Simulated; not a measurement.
## Li with two functionals, x(Na) = 0.75, 4 atoms, Immm

Base system: Li in the bcc (W type) structure (space group Im-3m, No. 229; a = 3.4352 Å).

(Cell as relaxed with PBE.)

Levels (PAW): PBE (420 eV, no SOC); PBEsol (420 eV, without spin-orbit coupling).

Each level relaxes its own structure.

```json
[
 {"base": "volume per atom", "PBE": "20.27 Å³", "PBEsol": "20.25 Å³"},
 {"base": "lattice parameter a", "PBE": "3.435 Å", "PBEsol": "3.434 Å"},
 {"base": "band gap", "PBE": "zero", "PBEsol": "zero"}
]
```

Perturbation: Na replaces 75.0 % of the Li, ordered in a cell of 4 atoms (starting symmetry Immm) and fully relaxed.

```json
[
 {"quantity": "mixing energy (to 0.01 eV only: unlike meshes or grids)", "PBE": "+0.03 eV/atom", "PBEsol": "?"},
 {"quantity": "shortest interatomic distance", "PBE": "3.356 Å", "PBEsol": "?"}
]
```

Problem. Predict the PBEsol column.

Solution. 
- mixing energy (to 0.01 eV only: unlike meshes or grids), PBEsol: +0.03 eV/atom
- shortest interatomic distance, PBEsol: 3.347 Å

PBE's shortest interatomic distance lies 0.009 Å above PBEsol's (0.3 %); the two agree on the mixing energy. Neither level is exact; PBEsol is the comparison here, not a measurement.

Each cell is one ordered arrangement of few atoms, which overstates ordering effects compared with a random alloy. Whether these cells are dynamically stable was not tested.
